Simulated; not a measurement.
# The (110) surface of fluorite in its 1x1 cell (cut with top plane Ca + 2 F, bottom plane Ca + 2 F), outermost plane spacing 1.95 Å in the ideal cut

Calculation: HSE06, at the PBE geometry (plane waves to 420 eV, PAW).

Model: 21-atom slab, Ca7F14, 11.7 Å thick at the start, 4x3x1 mesh, Fermi-Dirac 0.025 eV, dipole correction, single point; on the structure that PBE left under its start's symmetry; no spin, no spin-orbit, no U.

| Item | Result |
|---|---|
| surface energy (mean of both faces) | 0.64 J/m² |
| ionisation potential (bulk valence edge below the top vacuum level) | 8.82 eV |
| electron affinity (the ionisation potential less the bulk band gap) | -0.39 eV |
| cost | about 11 core-minutes (a rough figure) |
